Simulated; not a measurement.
Cubic perovskite PbTiO3 (cubic high-temperature phase) was calculated with r²SCAN (plane waves, PAW).

Numerical settings: plane-wave cutoff 560 eV, 8×8×8 k mesh, Fermi–Dirac smearing 0.01 eV, no spin polarisation, scalar-relativistic PAW data made under PBE.

Computed at the level's own relaxed cell.

Problem. Predict the direct gap at Γ, bulk modulus, pressure derivative B′ of the bulk modulus and lattice constant a.

Solution. 
direct gap at Γ: 3.04 eV
bulk modulus: 193 GPa
pressure derivative B′ of the bulk modulus: 4.4
lattice constant a: 3.935 Å

Measured, for comparison: lattice constant a 3.93 Å (0 K, cubic phase extrapolated to 0 K; as tabulated in Bilc et al. (2008), arXiv:0805.0753). Computed (rounded) less measured: lattice constant a +0.1 %.

Note: the relaxation could not lower the start's symmetry, so the cell can be a saddle point above a distorted one.

Spin–orbit coupling is not included; with these elements it can move the gap by several tenths of an eV or more.

The computed numbers hold no vibrational or temperature effects.

Cost on a shared machine: roughly 120 core-seconds.
